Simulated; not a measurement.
Consider a periodic stack without vacuum, alpha quartz (0 0 1) on zinc-blende InP (1 1 1) (film strained to the substrate, faces as cut): substrate slab In16P16, film Si18O30, surface cells [[0, 2], [-2, 0]] and [[2, 1], [-1, 1]], film strained by -3.1 and -3.1 %, faces P/In and Si/Si as cut (like faces can put a slab off its formula). Its start:

```xyz
80
Lattice="8.4285 0.0002 -0.0621 -4.2144 7.2995 0.0464 0.6860 -0.8465 25.0140" Properties=species:S:1:pos:R:3 pbc="T T T"
In     5.0896     4.1486     3.2720
In     1.0446     4.2205     2.9184
In     7.1074     0.5681     3.0223
In     2.8939     0.1926     3.0377
In     0.8714     6.5747     6.6127
In    -3.3711     6.6069     6.6864
In     3.0069     2.8911     6.4344
In    -1.1616     2.9777     6.4878
In     0.9091     1.7798     9.9870
In     5.1657     1.7513     9.8887
In    -1.2310     5.2527    10.0495
In     3.0247     5.3060    10.0136
In     4.5075     3.3301    13.5234
In     1.0804     5.6462    13.2397
In     7.9531     0.6128    13.3941
In     3.6727     0.6644    12.9445
P      2.3503    -0.7984     0.6232
P      6.6940     2.3239     0.8766
P      1.8805     5.3111     0.6087
P      5.6672     4.4309     0.7302
P     -1.0909     3.0333     3.9335
P      2.9955     2.7497     3.7876
P     -3.4848     6.5789     4.1058
P      0.8781     6.5626     4.0133
P      2.9793     5.3124     7.4197
P     -1.2486     5.3489     7.4538
P      5.1702     1.7468     7.2954
P      0.9013     1.7677     7.4040
P      3.0182     0.4527    10.5179
P      7.2938     0.4943    10.8457
P      0.9073     4.1915    11.0241
P      5.0788     4.0798    11.0253
Si     2.0347    -0.0921    14.8412
Si     2.5356     4.3954    15.0821
Si     6.3814     2.1096    14.9558
Si     0.3411     5.8324    18.6984
Si     4.6972     3.3639    18.6680
Si     0.5366     0.9541    18.9132
Si     0.2248     3.3364    16.9260
Si     4.1743     1.0356    16.8494
Si     4.5630     5.7993    16.9098
O      4.6047     0.0267    18.0449
O      5.2075     4.7390    17.9701
O      0.6430     2.4147    18.2063
O      1.4275     3.3856    15.8177
O      5.3987     1.0430    15.7792
O     -2.8761     5.9163    15.6690
O     -0.1186     4.8204    17.5165
O      3.9530     2.5076    17.5070
O      8.5903    -0.1010    17.6695
O      2.7643     0.6440    16.1465
O      3.1084     5.3302    16.3388
O     -1.1265     2.7893    16.2157
Si     2.5574    -0.4411    20.7371
Si     2.4591     4.5421    20.4509
Si     6.6425     1.9028    20.6079
Si     0.7395     5.3950    24.4975
Si     4.3463     3.4634    24.4706
Si    -0.1301     1.0194    24.1162
Si     0.2948     3.3267    22.2049
Si     4.6136     0.7313    22.8422
Si     4.3863     5.6903    22.3834
O     -0.6528     5.8445    19.9958
O      3.7092     3.6813    19.9071
O      7.8181     0.9255    20.0295
O      5.2698    -0.3981    23.8287
O      4.7555     4.3150    23.1321
O      0.6579     1.9936    23.0978
O      1.4272     3.4499    21.0628
O      5.7054     1.1104    21.6770
O     -2.8963     5.9901    21.3586
O      1.8165     5.4112    19.2441
O      5.9172     2.5108    19.2954
O      1.9619     0.6250    19.6453
O      0.2377     4.6193    23.1402
O      4.1828     1.9369    23.8718
O      8.4360    -0.4723    23.4936
O      3.2843     0.2626    22.0144
O      2.9495     5.5494    21.6331
O     -1.1528     3.1401    21.5144
```

The start was prepared with a machine-learned potential and then 29 steps of this PBE relaxation, so it is already close to the minimum. The result is one local minimum, with the in-plane cell held and forces under 0.04 eV/Å; the film can end far from its bulk form.

The numbers are results of PBE (plane waves to 420 eV, PAW), not measurements. Spin–orbit coupling is left out; the runs are not spin-polarised; PBE gaps are too small against experiment. Its k-point mesh 3×3×1, Fermi–Dirac width 0.05 eV.

Question: Predict the relaxed interface.

Answer: 
- period: 25.08 Å
- gaps between the outermost planes at the two interfaces: 1.28 and 1.14 Å
- In–Si contacts across the interfaces within 1.22 times the sum of covalent radii: 6, mean 2.72 Å
- P–Si contacts across the interfaces within 1.22 times the sum of covalent radii: 5, mean 2.28 Å
